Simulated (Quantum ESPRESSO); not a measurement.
Troubleshooting Quantum ESPRESSO: a failed run on Zn (P2_1/m, 2 atoms in the cell). The aim is a self-consistent single point with DFT, PBE, plane waves, PSlibrary PAW (PBE) pseudopotentials.

Cell that was meant: a = 2.6144 Å, b = 2.6144 Å, c = 4.8732 Å, α = 90.00°, β = 90.00°, γ = 120.00°.

Part of the input:

```fortran
  pseudo_dir = './'
  verbosity = 'high'
  tprnfor = .true.
  tstres = .true.
/
&system
  ibrav = 0
```

Output, abridged:

```
     This program is part of the open-source Quantum ESPRESSO suite
     for quantum simulation of materials; please cite

 %%%%%%%%%%%%%%%%%%%%%%%%%%%%%%%%%%%%%%%%%%%%%%%%%%%%%%%%%%%%%%%%%%%%%%%%%%%%%%
     Error in routine  read_namelists (1):
      bad line in namelist &control: "  tstres = .true." (error could be in the previous line)
 %%%%%%%%%%%%%%%%%%%%%%%%%%%%%%%%%%%%%%%%%%%%%%%%%%%%%%%%%%%%%%%%%%%%%%%%%%%%%%

     stopping ...
```

Task: Read the log: what does the program object to, and what is the fix?

Result: The fault is a keyword that the program does not know. The program does not know a key of this name. To fix it, use the program's own name for the key. The program stopped before any SCF iteration.

An input that runs soundly differs in these lines (not the only fix; some lines may just follow from the change or write a value another way):
```diff
-  tstres = .true.
+  tstress = .true.
```

With that input, the run converged in 9 iterations: free energy E − TS -6631.9634 eV; Fermi level (on the code's own zero) 11.84 eV; pressure 1.85 GPa; largest force (vector length) 0.030 eV/Å (DFT, PBE, plane waves, PSlibrary PAW (PBE) pseudopotentials).

On the sound input: the starting cell comes from a database of computed structures (which also holds hypothetical and non-ambient phases and stackings), without a prior relaxation at this level. Its atoms were displaced at random from the sites of space group no. 194.
